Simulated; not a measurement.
The starting structures come from a database of crystals and need not be the phases stable at ambient conditions.

By PBEsol, the system below comes out a metal.

# Open channels of GaCo (Pm-3m, CsCl type, 2 atoms a cell, 11.5 Å³ an atom, -2 GPa at this level) against energy

Method: PBEsol (plane waves, PAW).

Direction: normal of (110); mesh across the current 32×24; rigid bands, no spin-orbit coupling.

| E − E_F (eV) | G/A (10¹⁵ S/m²) |
|---|---|
| -1.4 | ___ |
| -1.2 | 1.7 |
| -1.0 | 1.8 |
| -0.8 | 1.2 |
| -0.6 | ___ |
| -0.4 | 0.48 |
| -0.2 | 0.34 |
| 0.0 | 0.49 |
| 0.2 | 1.0 |
| 0.4 | 1.1 |
| 0.6 | 1.1 |
| 0.8 | 1.1 |
| 1.0 | 1.0 |
| 1.2 | 0.92 |
| 1.4 | 0.80 |

Task: What belongs in the gaps?

Result: 
- -1.4, G/A (10¹⁵ S/m²): 1.6
- -0.6, G/A (10¹⁵ S/m²): 0.66
